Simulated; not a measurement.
BaTe, response to strain

The reference is BaTe in the rock salt structure (space group Fm-3m, No. 225; a = 7.064 Å). Axes: x, y, z lie along the cube axes.

Strains are applied to the cell and any free atomic positions relax.

Computed with an electronic-structure code, PBE, PAW, cutoff 420 eV, no SOC.

Notes on the quantities. energy relative to the base: free energy F.

```tsv
case	band gap	smallest direct gap	energy relative to the base	volume per atom
base	1.66 eV	2.01 eV	0 meV/atom	44.07 Å³
tensor shear ε_xy = +1.14 %	1.62 eV	1.96 eV	+0.8 meV/atom	44.06 Å³
tensor shear ε_xy = +1.71 %	1.59 eV	1.93 eV	+1.8 meV/atom	44.06 Å³
tensor shear ε_xy = +1.43 %	1.60 eV	1.95 eV	+1.3 meV/atom	44.06 Å³
tensor shear ε_xy = +0.86 %	1.63 eV	1.97 eV	+0.5 meV/atom	44.07 Å³
tensor shear ε_xy = +0.29 %	1.65 eV	2.00 eV	+0.1 meV/atom	44.07 Å³
tensor shear ε_xy = +2.00 %	1.58 eV	1.92 eV	+2.5 meV/atom	44.05 Å³
tensor shear ε_xy = +0.57 %	1.64 eV	1.98 eV	+0.2 meV/atom	44.07 Å³
```

With Te present, leaving out spin-orbit coupling can change the band edges. Gaps are Kohn–Sham eigenvalue differences; semilocal functionals usually give less than the measured gap. Whether these cells are dynamically stable was not tested.
